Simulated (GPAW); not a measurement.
# Worked example: self-consistent single point of GaN (Fm-3m, 2 atoms in the cell) in GPAW

Method of the run: PBEsol, GPAW PAW datasets PBEsol (made by gpaw-setup) (plane waves; GPAW).

Input:

```python
from ase import Atoms
from ase.units import GPa
from gpaw import GPAW, PW, FermiDirac

atoms = Atoms(['Ga', 'N'],
              cell=[[0.000000, 2.135235, 2.135235],
                    [2.135235, 0.000000, 2.135235],
                    [2.135235, 2.135235, 0.000000]],
              scaled_positions=[[0.000000, 0.000000, 0.000000],
                                [0.500000, 0.500000, 0.500000]],
              pbc=True)

calc = GPAW(mode=PW(900),
            xc='PBEsol',
            kpts=(9, 9, 9),
            occupations=FermiDirac(0.05),
            nbands=-4,
            convergence={'density': 1e-05, 'bands': -2},
            symmetry={'symmorphic': False, 'tolerance': 0.0005},
            maxiter=120,
            txt='-')

atoms.calc = calc

energy = atoms.get_potential_energy()
print('Energy (eV):', round(energy, 6))
forces = atoms.get_forces()
print('Forces (eV/Ang):')
print(forces.round(5))
stress = atoms.get_stress()
print('Stress (GPa, Voigt):', (stress / GPa).round(4))
```

The program printed (abridged):

```
Input parameters:
  convergence: {bands: -2,
                density: 1e-05}
  kpts: [9 9 9]
  maxiter: 120
  mode: {ecut: 900.0000000000001,
         name: pw}
  nbands: -4
  occupations: {fixmagmom: False,
                name: fermi-dirac,
                width: 0.05}
  symmetry: {symmorphic: False,
             tolerance: 0.0005}
  xc: PBEsol

species:
  Ga:
    name: Gallium
    Z: 31.0
    valence: 3
    core: 28
    charge: 0.0
    file: Ga.PBEsol.gz

    # Using partial waves for Ga as LCAO basis

  N:
    name: Nitrogen
    Z: 7.0
    valence: 5
    core: 2
    charge: 0.0
    file: N.PBEsol.gz

    # Using partial waves for N as LCAO basis

Reference energy: -54320.405483  # eV

Spin-paired calculation

Convergence criteria:
 Maximum [total energy] change in last 3 cyles: 0.0005 eV / valence electron
 Maximum integral of absolute [dens]ity change: 1e-05 electrons / valence electron
 Maximum integral of absolute [eigenst]ate change: 4e-08 eV^2 / valence electron
 Maximum number of scf [iter]ations: 120

Symmetries present (total): 48
Symmetries with fractional translations: 0
729 k-points: 9 x 9 x 9 Monkhorst-Pack grid
35 k-points in the irreducible part of the Brillouin zone
       k-points in crystal coordinates                weights
   0:     0.00000000    0.00000000    0.00000000          1/729
   1:     0.11111111    0.11111111    0.00000000          6/729
   2:     0.11111111    0.11111111    0.11111111          8/729
   [... 7 lines left out ...]
          ...
  34:     0.44444444    0.44444444    0.44444444          8/729

Wave functions: Plane wave expansion
  Cutoff energy: 900.000 eV
  Number of coefficients (min, max): 1176, 1243
  Pulay-stress correction: 0.000000 eV/Ang^3 (de/decut=0.000000)

Occupation numbers: Fermi-Dirac:
  width: 0.0500  # eV

Eigensolver

Densities:
  Coarse grid: 21*21*21 grid
  Fine grid: 42*42*42 grid
  Total Charge: 0.000000

Density mixing:
  Method: separate
  Backend: pulay
  Linear mixing parameter: 0.05
  old densities: 5
  Damping of long wavelength oscillations: 50

Hamiltonian:
  XC and Coulomb potentials evaluated on a 42*42*42 grid
  External potential:
    NoExternalPotential

XC parameters: PBEsol with 2 nearest neighbor stencil

Number of atoms: 2
Number of atomic orbitals: 8
Number of bands in calculation: 8
Number of valence electrons: 8
Bands to converge: 6

Density initialized from atomic densities
  8 bands from LCAO basis set

Atomic positions and initial magnetic moments

Positions:
   0 Ga     0.000000    0.000000    0.000000    ( 0.0000,  0.0000,  0.0000)
   1 N      2.135235    2.135235    2.135235    ( 0.0000,  0.0000,  0.0000)

Unit cell:
           periodic     x           y           z      points  spacing
  1. axis:    yes    0.000000    2.135235    2.135235    21     0.1174
  2. axis:    yes    2.135235    0.000000    2.135235    21     0.1174
  3. axis:    yes    2.135235    2.135235    0.000000    21     0.1174

  Lengths:   3.019678   3.019678   3.019678
  Angles:   60.000000  60.000000  60.000000

Effective grid spacing dv^(1/3) = 0.1281

     iter     time        total  log10-change:
                         energy   eigst   dens
iter:   1 --:--:--   -13.890838   +0.48
iter:   2 --:--:--   -13.495459   -0.13  -0.59
iter:   3 --:--:--   -12.412406   -0.34  -0.65
iter:   4 --:--:--   -12.416827   -1.07  -1.06
iter:   5 --:--:--   -12.375928   -1.68  -1.25
iter:   6 --:--:--   -12.371140   -3.00  -1.94
iter:   7 --:--:--   -12.371327   -3.79  -2.37
iter:   8 --:--:--   -12.370586c  -3.81  -2.18
iter:   9 --:--:--   -12.370587c  -4.96  -3.58
iter:  10 --:--:--   -12.370588c  -5.88  -3.76
iter:  11 --:--:--   -12.370587c  -1.68  -3.71
iter:  12 --:--:--   -12.370586c  -4.24  -3.89
iter:  13 --:--:--   -12.370585c  -6.35  -3.97
iter:  14 --:--:--   -12.370585c  -7.79c -4.62
iter:  15 --:--:--   -12.370585c  -8.15c -4.76
iter:  16 --:--:--   -12.370585c  -8.13c -4.58
iter:  17 --:--:--   -12.370585c  -9.57c -5.39c

Converged after 17 iterations.

Dipole moment: (0.000000, 0.000000, 0.000000) |e|*Ang

Energy contributions relative to reference atoms: (reference = -54320.405483)

Kinetic:        +20.519739
Potential:      -16.732808
External:        +0.000000
XC:             -16.318978
Entropy (-ST):   -0.000070
Local:           +0.161497
SIC:             +0.000000
--------------------------
Free energy:    -12.370620
Extrapolated:   -12.370585

Showing only first 2 kpts
 Kpt  Band  Eigenvalues  Occupancy
  0     2      8.32592    2.00000
  0     3      8.32593    2.00000
  0     4     10.66050    0.00000
  0     5     24.04874    0.00000

  1     2      8.00933    2.00000
  1     3      8.00934    2.00000
  1     4     12.24244    0.00000
  1     5     20.69989    0.00000

Fermi level: 9.05532

Gap: 0.589 eV
Transition (v -> c):
  (s=0, k=8, n=3, [0.33, 0.22, 0.22]) -> (s=0, k=30, n=4, [0.44, 0.44, 0.00])
Direct/indirect transitions are different
Direct gap: 2.335 eV
Transition at: (s=0, k=0, n=3, [0.00, 0.00, 0.00])
Energy (eV): -12.370585

Forces in eV/Ang:
  0 Ga    0.00000    0.00000   -0.00000
  1 N     0.00000    0.00000    0.00000

Stress tensor:
     0.028441    -0.000000    -0.000000
    -0.000000     0.028441     0.000000
    -0.000000     0.000000     0.028441
Stress (GPa, Voigt): [ 4.5567  4.5567  4.5567  0.     -0.     -0.    ]
```

The run converged in 17 iterations. GPAW prints stress with tension positive.

At such cutoffs GPAW's stress carries a finite-basis (Pulay) error, which enters relaxed cells too; its log prints stress with tension positive.

The starting cell comes from a database of computed structures (which also holds hypothetical and non-ambient phases and stackings), without a prior relaxation at this level. Another mesh or the band path of this cell gives a smaller gap, so this value is not converged in the mesh.
